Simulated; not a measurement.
# Surface dipole against coverage: F on fcc Pd (111)

One F atom in each cell of a four-layer slab of fcc Pd (111), started at a threefold hollow (fcc) site; the adatom and the upper two layers relax, with a dipole correction. Δφ is the change of the top face's work function against the clean slab's 5.24 eV. By the Helmholtz relation an adatom's dipole is μ = |Δφ|/(0.377 eV × n) in debye, for n adatoms per nm². In Topping's model neighbouring dipoles depolarise each other, so that 1/μ = (1 + 9α·n^(3/2))/μ0 is a line in x = n^(3/2). All values below come from PBE (plane waves to 420 eV, PAW). All cells sample the k points of the 1×1 cell's 12×12×1 mesh, with Fermi-Dirac smearing of 0.1 eV (energies taken to zero smearing), without spin polarisation or spin-orbit coupling.

| cell | x (nm⁻³) | 1/μ (1/D) | n (nm⁻²) | Δφ (eV) |
|---|---|---|---|---|
| 4×3 | 1.38 | 1.507 | 1.24 | +0.31 |
| 3×3 | 2.12 | 1.516 | 1.65 | +0.41 |
| 4×2 | 2.54 | 1.523 | 1.86 | +0.46 |
| 3×2 | 3.88 | 1.525 | 2.47 | +0.61 |
| 2×2 | 7.15 | 1.553 | 3.71 | +0.90 |
| 1×1 | 57.23 | ? | 14.85 | ? |

Taking a straight line for 1/μ over the 5 complete rows: With u = x - 3.4, the rows have u = -2.0200, -1.2800, -0.8600, 0.4800, 3.7500. Means: u 0.014000, 1/μ 1.5248. About the means, the sum of products is 0.15461 and the sum of squares of u is 20.750; the slope is their ratio. Least squares gives 1/μ = 1.5247 + 0.00745·u. Residuals (row less fit): -0.0027, 0.0008, 0.0047, -0.0033, 0.0004; standard error 0.0037 (degrees of freedom: 3). At x = 0 the line gives 1/μ0 = 1.499, so a lone adatom carries about 0.7 D, its negative end outward; slope over intercept is 9α, which puts α at roughly 0.55 Å³, a figure that hangs on Δφ's last digit.

### Question
Predict the withheld 1/μ at x = 57.23 from the fit, and compare with the calculation.

### Answer
u = 53.8300, so 1/μ = 1.5247 + 0.00745 × 53.8300 = 1.9257 1/D. The calculation gives 1.721 1/D, 0.2047 1/D below the prediction (95.7 % of the range of 1/μ in the table). The row lies outside the fitted rows, so this is an extrapolation.

The model takes a square or triangular net of point dipoles; the 4×2, 3×2 and 4×3 nets are stretched, and dense layers bond among themselves. Chains in 3×1 and 2×1 cells were run too and aren't shown. Only series are tabulated where Δφ keeps its sign and exceeds 0.12 eV, and the fitted rows scatter about the line by under a tenth of the table's range (standard error).

As a change of work function, the prediction is 0.377 × 14.85/1.926 = 2.91 eV in size, against 3.25 eV from the run.

Each row is one calculation, so residuals can be the form's limits or numerical noise.
